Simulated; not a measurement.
Consider the energy of the reaction as written. Reaction: cell C + cell D → cell A + cell B. Negative: the products are lower in energy.

Cell A: a periodic stack of composition Si28O12, 2.22 g/cm³, strained in plane, with a, b and their angle held at those of Si (diamond, Fd-3m); spin state with PBE: run without spin, k-point mesh 4×4×1.
```xyz
40
Lattice="5.4700 0.0000 -0.0007 0.0000 5.4700 -0.0003 1.3645 1.3662 24.4927" Properties=species:S:1:pos:R:3 pbc="T T T"
Si     0.3181     5.2798     0.1734
Si     2.3776     2.8525     0.1876
Si     1.3420     1.3316     1.6404
Si     4.0792     4.0727     1.3568
Si     2.7902     5.4254     2.8671
Si     5.3641     2.7114     2.8613
Si     1.3395     4.0670     4.1868
Si     4.0803     1.3354     4.2726
Si     5.4748     5.4382     5.5980
Si     2.6806     2.6995     5.5901
Si     1.3531     1.3323     6.9794
Si     4.0676     4.0710     6.9403
Si     2.7214     5.4352     8.3438
Si     5.4340     2.7025     8.3051
Si     1.3135     4.0670     9.6835
Si     4.1071     1.3363     9.6971
Si     5.4504     5.4357    11.0970
Si     2.7047     2.7012    11.0122
Si     1.4229     1.3232    12.4238
Si     3.9971     4.0794    12.4165
Si     2.7154     5.4387    13.9273
Si     5.4407     2.6995    13.6441
Si     1.0115     4.2195    15.0952
Si     4.4219     1.1768    15.1131
O      5.4512     5.4291    15.6609
O      3.9776     2.2287    16.3331
Si     2.6864     2.6344    17.2658
O      1.4741     3.1501    16.2874
O      2.8588     3.9229    18.2627
O      2.4302     1.2254    18.0672
Si     2.7299     5.3824    19.0162
O      4.1883     5.4597    19.7452
O      1.4534     5.4600    20.0316
Si     5.4652     5.3829    20.7603
O      5.1655     6.6966    21.7088
O      5.5947     3.9241    21.5149
Si     5.4197     2.6355    22.5113
O      4.2050     3.1513    23.4865
O      6.7086     2.2299    23.4473
O      2.7084     5.4263    24.1158
```

Cell B: a periodic stack of composition Si26O8, 2.27 g/cm³, strained in plane, with a, b and their angle held at those of Si (diamond, Fd-3m); spin state with PBE: run without spin, k-point mesh 4×4×1.
```
CELL_PARAMETERS angstrom
      5.46999     0.00000    -0.00089
      0.00000     5.46999    -0.00049
     -1.37095    -1.36942    21.01993
ATOMIC_POSITIONS crystal
  Si 0.06999 0.98252 0.00215
  Si 0.44165 0.53262 0.00089
  Si 0.27648 0.27485 0.07202
  Si 0.76992 0.77007 0.05662
  Si 0.55588 0.03601 0.12952
  Si 0.02368 0.54169 0.12908
  Si 0.30442 0.80475 0.19221
  Si 0.80777 0.30576 0.19638
  Si 0.07822 0.07217 0.25960
  Si 0.56648 0.57060 0.25890
  Si 0.34120 0.33766 0.32529
  Si 0.83615 0.83778 0.32323
  Si 0.60721 0.10370 0.39027
  Si 0.10267 0.60413 0.38818
  Si 0.36531 0.86958 0.45405
  Si 0.87717 0.37095 0.45442
  Si 0.13853 0.13742 0.52130
  Si 0.63655 0.63562 0.51708
  Si 0.41998 0.39996 0.58429
  Si 0.88774 0.90566 0.58408
  Si 0.67107 0.17002 0.65687
  Si 0.16847 0.66748 0.64145
  Si 0.37022 0.96065 0.71250
  Si 0.99802 0.41000 0.71143
  O  0.19113 0.19311 0.73908
  O  0.92761 0.63289 0.76558
  Si 0.71540 0.72386 0.81348
  O  0.46438 0.76915 0.76830
  O  0.73242 0.99632 0.85184
  O  0.73486 0.49875 0.86163
  Si 0.73668 0.24555 0.89999
  O  0.50788 0.31358 0.94500
  O  0.97245 0.17862 0.94806
  O  0.24858 0.75140 0.97440
```

Cell C: a periodic stack of composition Si29O14, 2.20 g/cm³, strained in plane, with a, b and their angle held at those of Si (diamond, Fd-3m); spin state with PBE: run without spin, k-point mesh 4×4×1.
```
CELL_PARAMETERS angstrom
      5.46999     0.00000    -0.00332
      0.00000     5.46999    -0.00331
     -1.38303     1.35199    26.22892
ATOMIC_POSITIONS crystal
  Si 0.03221 0.93159 0.00885
  Si 0.47507 0.55414 0.00915
  Si 0.26505 0.23197 0.05403
  Si 0.76758 0.73020 0.06450
  Si 0.52818 0.98298 0.11150
  Si 0.03145 0.45422 0.11125
  Si 0.29203 0.70613 0.16180
  Si 0.79422 0.20577 0.16508
  Si 0.05623 0.93787 0.21568
  Si 0.55661 0.44863 0.21530
  Si 0.32149 0.18041 0.26686
  Si 0.81801 0.68063 0.26830
  Si 0.58310 0.91969 0.32036
  Si 0.08314 0.41606 0.31892
  Si 0.34111 0.65495 0.37149
  Si 0.85184 0.15539 0.37197
  Si 0.11024 0.89123 0.42541
  Si 0.60939 0.39373 0.42214
  Si 0.38749 0.12812 0.47573
  Si 0.85875 0.63143 0.47595
  Si 0.63820 0.86651 0.53318
  Si 0.13505 0.36784 0.52272
  Si 0.33881 0.63312 0.57802
  Si 0.96152 0.07581 0.57843
  O  0.15506 0.84847 0.59935
  O  0.89183 0.25511 0.62507
  Si 0.66809 0.32706 0.66086
  O  0.43485 0.43014 0.62415
  O  0.72044 0.55719 0.69744
  O  0.62308 0.06573 0.69243
  Si 0.69338 0.81333 0.72714
  O  0.96477 0.83341 0.75550
  O  0.46788 0.79890 0.76534
  Si 0.20886 0.79182 0.79361
  O  0.18629 0.01688 0.83171
  O  0.21597 0.51869 0.82188
  Si 0.22047 0.27407 0.86007
  O  0.49136 0.23208 0.88981
  O  0.98530 0.32702 0.89475
  Si 0.73985 0.26649 0.92636
  O  0.65513 0.48172 0.96299
  O  0.82973 0.02515 0.96223
  O  0.24855 0.74806 0.98787
```

Cell D: a periodic stack of composition Si25O6, 2.30 g/cm³, strained in plane, with a, b and their angle held at those of Si (diamond, Fd-3m); spin state with PBE: run without spin, k-point mesh 4×4×1.
```xyz
31
Lattice="5.4700 0.0000 0.0000 0.0000 5.4700 -0.0001 -1.3675 1.3672 19.2806" Properties=species:S:1:pos:R:3 pbc="T T T"
Si    -1.0199     6.7118    19.2252
Si     1.0191     4.2280    19.2234
Si     1.3674     1.3687     1.4321
Si     4.1031     4.1000     1.0934
Si     2.8237     5.4498     2.6241
Si    -0.0886     2.7539     2.6309
Si     1.3685     4.1063     3.9517
Si     4.1014     1.3624     4.0361
Si     0.0320     5.4747     5.3648
Si     2.7027     2.7293     5.3537
Si     1.3650     1.3788     6.7485
Si     4.1051     4.0901     6.7028
Si     2.7469     5.4669     8.0681
Si    -0.0117     2.7370     8.1138
Si     1.3729     4.1339     9.4518
Si     4.0975     1.3346     9.4630
Si     0.0046     5.4703    10.8648
Si     2.7306     2.7332    10.7806
Si     1.3480     1.4556    12.1925
Si     4.1222     4.0133    12.1857
Si     2.7370     5.4693    13.3845
Si    -0.0017     2.7351    13.7232
Si     1.2429     4.4495    14.8719
Si     4.2291     1.0185    14.8739
O      0.0030     5.4709    15.4256
O      3.0602     1.4851    16.0039
Si     2.7347     2.7338    17.0486
O      2.4128     3.9795    15.9997
O      1.4859     3.0593    18.0933
O      3.9803     2.4119    18.0977
O      0.0018     5.4721    18.6716
```

All numbers come from an electronic-structure code, plane waves with PAW, the program's default PAW set, cutoff 420 eV, 500 eV for r2SCAN. The structures are at rest with PBE, within the held lattices; other levels are single points on them. HSE06 runs on coarser k-point meshes, mended by the PBE difference between the two meshes. Neutral cells; Fermi-Dirac smearing of at most 0.05 eV in the solids, energies taken to zero width. The lattices are those relaxed with PBE or held as stated, so at other levels the solids can be strained, which adds to the spread. Larger cells are relaxed from a start prepared with the learned potential CHGNet, on a coarser mesh till forces fall under 0.03 eV/Å, which some starts already meet. A dispersion term (D3(BJ), or D4 for r2SCAN) was computed beside these levels and is taken off wherever the name lacks it. Static lattices, no vibrational contributions. Cells are local rest points, mostly with their start's symmetry. Values are for these cell sizes. Cell D has symmetry C2 within 0.02 Å and got no random move, so less symmetric positions, which may lie lower, weren't tried.

### Question
What is the computed value (PBE)?

### Answer
-0.33 eV, for cell C + cell D → cell A + cell B.

### Question
List the value at the remaining levels and say how far they part.

### Answer
| Level | value (eV) | less PBE |
|---|---|---|
| r2SCAN | -0.37 | -0.04 |
| HSE06 | -0.37 | -0.04 |

The levels shown span only 0.04 eV, too little to tell them apart.
